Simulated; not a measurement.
## CdTe, thickness series

The reference is CdTe in the zinc blende structure (space group F-43m, No. 216; a = 6.6180 Å). Axes: x, y, z lie along the cube axes.

Free-standing slabs (2 atom(s) a layer) normal to [110] with 15 Å of vacuum; in-plane cell held at bulk.

Computed with an electronic-structure code, PBE, PAW, cutoff 420 eV, without spin-orbit coupling.

Notes on the quantities. excess energy per area of both faces: slab less bulk energy over the cell's area: twice a surface energy.

```tsv
case	gap character	excess energy per area of both faces	thickness between the outermost nuclei
1 layer	direct at U	–	–
2 layers	direct at Γ	0.32 J/m²	2.84 Å
3 layers	direct at Γ	0.44 J/m²	5.04 Å
4 layers	direct at Γ	0.39 J/m²	7.49 Å
5 layers	direct at Γ	0.41 J/m²	9.76 Å
6 layers	direct at Γ	0.40 J/m²	12.13 Å
7 layers	direct at Γ	0.41 J/m²	14.46 Å
```

Slab and bulk use different k-meshes, which limits the precision of the excess energy. Spin-orbit coupling, missing from the scalar runs, can matter with Te. No phonon test of stability was made. k-point labels follow each cell's own Brillouin zone.
